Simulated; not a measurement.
## LaFePO under a change: biaxial strain +4.19 %, plane normal [001], relaxed out of plane

Base system: LaFePO (space group P4/nmm, No. 129; a = 3.883 Å, c = 8.375 Å; non-magnetic; a cell from a computed database, its experimental status unchecked). Axes: x, y, z lie along a, b, c of the conventional cell.

It is then changed as follows: tensile biaxial strain of 4.19 % in the plane normal to [001], as in epitaxy on a mismatched substrate; the out-of-plane cell vector and the atoms relax.

The values are results of plane-wave PAW DFT at the PBEsol level (unnamed code 420 eV), no spin-orbit coupling, not measurements. Γ-centred 12×12×6 mesh, Fermi–Dirac width 0.05 eV.

- Space group: P4/nmm (No. 129) (base P4/nmm (No. 129))
- Shortest interatomic distance: 2.248 Å (base 2.203 Å)
- Pressure (mean of the normal stresses, compression positive): -6.2 GPa (base 0.0 GPa)
- Band gap: zero (base zero)
- Out-of-plane strain: -4.12 % (rough)
- Mean in-plane stress (compression positive): -9.4 GPa (rough)

Cost of the whole job for the changed cell (relaxation, final SCF and bands): very roughly 7 core-minutes.

Without a gap, meshes like the base's 12×12×6 leave anisotropic stresses uncertain by several tenths of a GPa, and small strain energies with them. Whether these cells are dynamically stable was not tested. Starting moments died away, wholly or in part, for the base; another magnetic solution may exist. No Hubbard U is applied and the magnetic state is the run's own (LaFePO not spin-polarised; LaFePO non-magnetic); other magnetic orders, which need larger cells, were not tried and can change the gap. All final runs are without spin polarisation.
